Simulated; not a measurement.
# PbTiO3 in the cubic perovskite structure (space group Pm-3m, No. 221)

PbTiO3 is taken in the cubic space group Pm-3m (No. 221), the cubic perovskite structure, Pearson symbol cP5. Lattice parameters: a = 3.967 Å, b = 3.967 Å, c = 3.967 Å, α = 90.00°, β = 90.00°, γ = 90.00°. Pb on 1a sees 12 O at 2.805 Å (cuboctahedral). Ti on 1b has 6 O at 1.983 Å (octahedral). O on 3c sees 2 Ti at 1.983 Å and 4 Pb at 2.805 Å (octahedral). (Neighbours: up to the widest gap in distance over summed covalent radii, below 1.35, at either atom; cation-cation and far metal-metal contacts left out.)

The values are results of Kohn–Sham DFT with the PBE functional, run with PAW and 420 eV plane waves, no spin-orbit coupling, earlier PAW set, not measurements. Γ-centred 8×8×8 mesh, Fermi–Dirac width 0.05 eV.

```yaml
volume_per_atom: 12.48 Å³
density: 8.06 g/cm³
band_gap: 1.66 eV, indirect, X → Γ
hole_mass: 0.24 mₑ along k, 0.77 mₑ across
Lowest conduction-band minima above the VBM: Γ 1.66 eV
total_energy: -3222.954 eV/atom (σ→0; compares only within this code and set-up)
```

Spin-orbit coupling, missing from the scalar runs, can matter with Pb. Effective masses come from finite differences of ±0.01 Å⁻¹. Along k means along the line from Γ to the band edge. Stability against distortions was not tested. All final runs are without spin polarisation. Many cubic perovskites are stable only at high temperature; tilts and polar distortions were not tested. This is not the structure that PbTiO3 has at room temperature and ambient pressure.
